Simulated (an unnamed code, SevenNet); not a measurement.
**ZrO2 (P4₂/nmc, No. 137; high-temperature phase): bulk modulus B0 by level of theory**

No measured value is used here.

```
level (code)            value (GPa)  cell (Å³/atom)
----------------------  -----------  --------------
SevenNet-l3i5                   149           11.74
LDA (unnamed code)                    205           10.78
BLYP (unnamed code)                   138           11.97
PBE (unnamed code)             (withheld)           11.54
PBEsol (unnamed code)                 184           11.09
RPBE (unnamed code)                   132           11.90
PBE-D3(BJ) (unnamed code)      (withheld)           11.29
PBEsol-D3(BJ) (unnamed code)          198           10.87
rVV10 (unnamed code)                  166           11.67
r²SCAN (unnamed code)          (withheld)           11.30
r²SCAN-D4 (unnamed code)              184           11.22
r²SCAN+rVV10 (unnamed code)    (withheld)           11.20
```

Some entries are withheld; supply them.


- PBE (unnamed code), value (GPa): 156
- PBE-D3(BJ) (unnamed code), value (GPa): 171
- r²SCAN (unnamed code), value (GPa): 181
- r²SCAN+rVV10 (unnamed code), value (GPa): 190

Published values of wave-function and many-body methods: 265 ± 1 GPa (published DMC value, static lattice, c/(√2 a) held at 1.02, volume alone fitted; Shin et al. (2018), arXiv:1708.09424).

Each level is taken at its own relaxed cell. The density-functional fits relax cell shape and atoms at each volume, which lowers B0; the DMC value holds the shape fixed, so the two are not directly comparable. Cutoffs differ between the levels. The unnamed code's density-functional and Hartree–Fock values are scalar-relativistic unless marked +SOC, with PAW data made under PBE.

Machine-learned potentials (SevenNet-l3i5) are trained on DFT data: a solid inside that data is no test of them.
